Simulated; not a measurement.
The parent structure is Li in the bcc (W type) structure (space group Im-3m, No. 229; a = 3.4343 Å).

The other end (x = 1) is Na in the bcc (W type) structure (space group Im-3m, No. 229): 36.24 Å³/atom, gap zero.

The values are results of PBEsol, PAW, 420 eV (no SOC), not measurements.

Before the change:

The shortest interatomic distance is 5.620 bohr.

Modification: Na replaces 75.0 % of the Li, ordered in a cell of 4 atoms (starting symmetry Immm) and fully relaxed.

Starting cell:

```
CELL_PARAMETERS angstrom
      0.00000     0.00000    -4.01010
     -4.01010     4.01010     0.00000
      6.01515     2.00505     2.00505
ATOMIC_POSITIONS crystal
  Li 0.00000 0.00000 0.00000
  Na 0.50000 0.50000 0.00000
  Na 0.25000 0.75000 0.50000
  Na 0.75000 0.25000 0.50000
```

Question: What does the calculation give for the shortest interatomic distance after the change?

Answer: The shortest interatomic distance grows by 0.705 bohr, from 5.620 bohr to 6.325 bohr.

Question: What happens to the mixing energy?

Answer: The mixing energy amounts to +0.03 eV/atom (to 0.01 eV only: unlike meshes or grids).

Each cell is one ordered arrangement of few atoms, which overstates ordering effects compared with a random alloy. No phonon test of stability was made.
